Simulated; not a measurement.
## Convergence test for a (001) slab of AlCr2C (cut from a parent of space group no. 194; 8 atoms in the cell)

```xyz
8
Lattice="2.8251 0.0000 0.0000 -1.4125 2.4466 0.0000 0.0000 0.0000 21.5295" Properties=species:S:1:pos:R:3 pbc="T T T"
Al     1.3686     0.9218     7.1767
Al     0.0670     1.5888    13.4905
Cr    -0.0071     1.6447     9.0258
Cr     1.3883     0.8239    11.2927
Cr     1.3403     0.7425    15.4347
Cr     0.0650     1.5835     4.8757
C     -0.0374     0.0309    10.2355
C      0.0529     0.0038    16.5997
```

Computed with PBE (plane waves, PAW).

The starting cell comes from a database of computed structures (which also holds hypothetical and non-ambient phases and stackings), without a prior relaxation at this level. The slab is cut from that crystal, and its faces are unrelaxed. Its atoms were displaced at random. Spin polarisation is off. In the base run, forces exceed 1 eV/Å.

Held fixed: kpoints.mp_grid.grid = 9 9 1; hamiltonian.xc = pbe; hamiltonian.pseudopotentials = {kind: paw} (the program's default PAW files); scf.occupations.method = cold; scf.occupations.width = 0.136 eV; efield.axis = 3; efield.dipole_correction = true.

ΔF is the free energy per atom less that of the last row (1e-12 eV).

The program starts here from atomic densities corrected by a trained network and corrects its stress for the error left by an unfinished SCF, so loose thresholds cost less than they might elsewhere.

The series runs over scf.convergence.dr2_threshold = 0.1 eV; 0.01 eV; 0.001 eV; 0.0001 eV; 1e-05 eV; 1e-06 eV; 1e-08 eV; 1e-10 eV; 1e-12 eV.

Question: From which setting on does the largest force stay within 0.01 eV/Å of the last one?

Answer: From scf.convergence.dr2_threshold = 0.001 eV on; the one before it is off by 0.015 eV/Å. The value it settles on is 4.181 eV/Å at this level of theory and with the other settings as held.

Question: From which setting on does the energy stay within 5 meV/atom of the last one?

Answer: From scf.convergence.dr2_threshold = 0.01 eV on; the one before it is off by 8.2 meV/atom.

```json
[
 {"scf.convergence.dr2_threshold": "0.1 eV", "ΔF (meV/atom)": "8.2", "largest force (eV/Å)": "4.160", "iterations": "8"},
 {"scf.convergence.dr2_threshold": "0.01 eV", "ΔF (meV/atom)": "0.64", "largest force (eV/Å)": "4.165", "iterations": "9"},
 {"scf.convergence.dr2_threshold": "0.001 eV", "ΔF (meV/atom)": "0.02", "largest force (eV/Å)": "4.183", "iterations": "10"},
 {"scf.convergence.dr2_threshold": "0.0001 eV", "ΔF (meV/atom)": "0.00", "largest force (eV/Å)": "4.181", "iterations": "12"},
 {"scf.convergence.dr2_threshold": "1e-05 eV", "ΔF (meV/atom)": "0.00", "largest force (eV/Å)": "4.181", "iterations": "13"},
 {"scf.convergence.dr2_threshold": "1e-06 eV", "ΔF (meV/atom)": "0.00", "largest force (eV/Å)": "4.181", "iterations": "15"},
 {"scf.convergence.dr2_threshold": "1e-08 eV", "ΔF (meV/atom)": "0.00", "largest force (eV/Å)": "4.181", "iterations": "15"},
 {"scf.convergence.dr2_threshold": "1e-10 eV", "ΔF (meV/atom)": "0.00", "largest force (eV/Å)": "4.181", "iterations": "18"},
 {"scf.convergence.dr2_threshold": "1e-12 eV", "ΔF (meV/atom)": "0.00", "largest force (eV/Å)": "4.181", "iterations": "21"}
]
```

Keys are those of the program.
